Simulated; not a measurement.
A 64-atom cell of As on the Sb site in zinc-blende GaSb, charge 0, off equilibrium (a step of a relaxation). Level of theory: PBE, PAW (plane waves to 420 eV). 2×2×2 shifted k-points, no spin polarisation. The relaxation began from host sites, with small random moves. Other starts of this defect can end lower.

```
64
Lattice="12.425 0.000 0.000 0.000 0.000 -12.425 0.000 12.425 0.000" Properties=species:S:1:pos:R:3 pbc="T T T"
Ga     0.007     0.002    -0.005
Ga    -0.036     3.154    -3.103
Ga     3.055     3.119    -0.029
Ga     3.104     0.000    -3.115
As     1.531     4.614    -1.585
Sb     1.558     1.556    -4.652
Sb     4.665     1.557    -1.559
Sb     4.666     4.666    -4.659
Ga    -0.039     6.251    -0.026
Ga    -0.009     9.320    -3.107
Ga     3.115     9.321    -0.003
Ga     3.092     6.259    -3.142
Sb     1.553    10.881    -1.554
Sb     1.561     7.764    -4.662
Sb     4.654     7.763    -1.559
Sb     4.662    10.879    -4.664
Ga    -0.006    -0.007    -6.212
Ga     0.003     3.112    -9.324
Ga     3.111     3.107    -6.220
Ga     3.101    -0.007    -9.316
Sb     1.551     4.662    -7.774
Sb     1.562     1.555   -10.869
Sb     4.664     1.552    -7.758
Sb     4.657     4.662   -10.880
Ga     0.008     6.214    -6.208
Ga    -0.005     9.326    -9.318
Ga     3.106     9.317    -6.204
Ga     3.108     6.220    -9.314
Sb     1.560    10.866    -7.765
Sb     1.546     7.766   -10.877
Sb     4.661     7.769    -7.774
Sb     4.667    10.868   -10.869
Ga     6.209     0.003     0.008
Ga     6.215     3.115    -3.107
Ga     9.323     3.098    -0.001
Ga     9.321    -0.004    -3.114
Sb     7.769     4.652    -1.550
Sb     7.766     1.562    -4.659
Sb    10.873     1.545    -1.549
Sb    10.865     4.660    -4.665
Ga     6.221     6.217    -0.001
Ga     6.213     9.327    -3.110
Ga     9.325     9.319    -0.006
Ga     9.326     6.208    -3.103
Sb     7.760    10.875    -1.547
Sb     7.765     7.758    -4.663
Sb    10.875     7.765    -1.562
Sb    10.871    10.873    -4.651
Ga     6.208     0.003    -6.206
Ga     6.207     3.112    -9.322
Ga     9.321     3.098    -6.216
Ga     9.321     0.007    -9.324
Sb     7.761     4.665    -7.761
Sb     7.764     1.548   -10.865
Sb    10.868     1.546    -7.762
Sb    10.871     4.668   -10.872
Ga     6.218     6.218    -6.208
Ga     6.215     9.314    -9.326
Ga     9.320     9.325    -6.206
Ga     9.320     6.212    -9.328
Sb     7.773    10.877    -7.768
Sb     7.766     7.758   -10.876
Sb    10.873     7.774    -7.769
Sb    10.877    10.865   -10.875
```

Task: Which atoms (counted from 1) feel the largest forces, and how much energy is released by the end of this relaxation?

Result: 
```
atom     Fx     Fy     Fz  size (eV/Å)
----  -----  -----  -----  -----------
Ga12  -0.24  -0.79   0.61         1.03
Ga9    0.68  -0.72  -0.23         1.02
Ga2    0.61   0.03   0.39         0.73
Ga3   -0.16   0.38  -0.38         0.56
As5   -0.02   0.46   0.08         0.47
Sb14  -0.27   0.18  -0.07         0.33
```
Relaxation lowers the energy by 0.30 eV.
